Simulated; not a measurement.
System: InP (model structure, from the CdTe type, P6₄22, No. 181). Method: PBE+SOC (PAW).

Run with plane-wave cutoff 520 eV, 18×18×6 k mesh (along the axes of the cell as run), Fermi–Dirac smearing 0.05 eV, PAW data made under PBE.

Cell (relaxed with PBEsol):

Space group P6₄22 (No. 181); a = b = 4.1203 Å, c = 9.2498 Å, α = β = 90.00°, γ = 120.00°

```tsv
atom	site	symmetry	x	y	z
In	3c	222	0.5000	0.0000	0.0000
P	3d	222	0.5000	0.0000	0.5000
```

### Question
Estimate the band gap that the calculation returns.

### Answer

* **band gap**: 0.04 eV (under three smearing widths, so not firm)

Note: the cell keeps the symmetry of its start, so it can be a saddle point; cell and atoms aren't relaxed at this level (pressure 3.1 GPa).

Computed values are for the static lattice.

A model structure was made by putting elements into a prototype or built by hand; it is no filed structure, need not be a known phase, and can be a saddle point held by its symmetry.
